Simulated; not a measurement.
The parent structure is CdSiP₂ in the chalcopyrite structure (space group I-42d, No. 122).

```
CdSiP2
1.0
   -2.86200     2.86200     5.29109
    2.86200    -2.86200     5.29109
    2.86200     2.86200    -5.29109
Cd Si P
2 2 4
Direct
  0.75000   0.25000   0.50000
  0.00000   0.00000   0.00000
  0.25000   0.75000   0.50000
  0.50000   0.50000   0.00000
  0.17061   0.12500   0.54561
  0.57939   0.62500   0.45439
  0.37500   0.82939   0.95439
  0.87500   0.42061   0.04561
```

Levels (PAW, earlier PAW set): PBE (420 eV, no spin-orbit coupling); HSE06 (420 eV, without spin-orbit coupling); PBE+SOC (420 eV, spin-orbit coupling included).

One geometry, relaxed with PBE, under each level:

The valence-band top lists the three highest levels at Γ (Kramers pairs under SOC), from the VBM.

```tsv
level	band gap	lowest conduction level above the VBM at special points	valence-band top at Γ	electron mass	hole mass	pressure
PBE	1.42 eV	Γ 1.42 eV; S 1.78 eV; S₀ 1.78 eV	0.00, -0.25, -0.25 eV	0.70 mₑ along c, 0.28 mₑ across (at Γ)	0.14 mₑ along c, 0.47 mₑ across (at Γ)	0.00 GPa
HSE06	?	?	–	–	–	–
PBE+SOC	1.42 eV	Γ 1.42 eV; S 1.77 eV; S₀ 1.77 eV; X 1.81 eV	0.00, -0.23, -0.29 eV	0.70 mₑ along c, 0.28 mₑ across (at Γ)	0.14 mₑ along c, 0.46 mₑ across (at Γ)	-0.04 GPa
```

Give the withheld HSE06 results.


- HSE06, band gap: 2.06 eV
- HSE06, lowest conduction level above the VBM at special points: Γ 2.06 eV; S 2.48 eV; S₀ 2.48 eV

Single points use the geometry relaxed with PBE. The spin-orbit shifts are approximate. Masses are band curvatures over ±0.01 Å⁻¹ around the edge. Stability against distortions was not tested.
